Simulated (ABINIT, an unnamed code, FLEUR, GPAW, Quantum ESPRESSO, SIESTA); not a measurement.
Code comparison for MoSi₂ (I4/mmm, 3 atoms in the cell)

Self-consistent single point.

```
MoSi2
1.0
   -1.57900     1.57900     3.86142
    1.57900    -1.57900     3.86142
    1.57900     1.57900    -3.86142
Si Mo
2 1
Direct
  0.66500   0.66500   0.00000
  0.33500   0.33500   0.00000
  0.00000   0.00000   0.00000
```

Shared settings, as the unnamed code writes them: kpoints.mp_grid.grid = 6 6 6; scf.occupations.method = fermi_dirac; scf.occupations.width = 0.05 eV. Potentials and cutoffs stand in the table.

```tsv
code	model	pressure (GPa)	largest force (eV/Å)	cutoff
GPAW	PBE, GPAW PAW datasets PBE (gpaw-data 1.0.1)	13.82	0.178	600 eV
SIESTA	GGA PBE, numerical atomic orbitals DZP, PseudoDojo PBE standard norm-conserving potentials (rewritten from UPF to PSML)	14.11	0.207	grid 400 Ry
unnamed code	PBE, default PAW files	13.08	0.163	420 eV
FLEUR	PBE, all-electron FLAPW (FLEUR), scalar-relativistic valence	–	0.159	Kmax 3.5 1/bohr
Quantum ESPRESSO	PBE, GBRV 1.5 ultrasoft (PBE) pseudopotentials	12.81	0.163	40 Ry
ABINIT	PBE, norm-conserving pseudopotentials (PseudoDojo nc-sr-05 PBE standard)	13.19	0.167	40 Ha
```

A dash marks a value that a program does not give, or that is left out as unsure.

On the unnamed code's run: spin polarisation is off.

The spread over the programs that give each value: pressure within 1.30 GPa; largest force within 0.048 eV/Å.

SIESTA uses small atom-centred bases, whose incompleteness enters pressures, forces and empty levels differently from a plane-wave cutoff. FLEUR treats all electrons, but the usual bases taken here (sphere radii, linearisation, local orbitals, empty states) were not tested for convergence, so the values are no reference for the others. The unnamed code's pressure is given at a fixed set of plane waves, as the other plane-wave codes print theirs; with its correction for the finite basis it is 13.12 GPa.

On the base mesh (15 15 15) the same programs gave: the unnamed code pressure 13.17 GPa; Quantum ESPRESSO pressure 12.91 GPa; ABINIT pressure 13.29 GPa; GPAW pressure 13.93 GPa; SIESTA pressure 14.21 GPa. The forces depend more on the mesh: on 15 15 15 the largest force is 0.122 eV/Å in the unnamed code and 0.159 eV/Å in SIESTA, so those in the table are not converged with k-points.

The starting cell has typed, rounded lattice constants, without a prior relaxation at this level. Its lattice was rescaled by a random factor within 2.5 % of one.

Keys are those of the unnamed code.
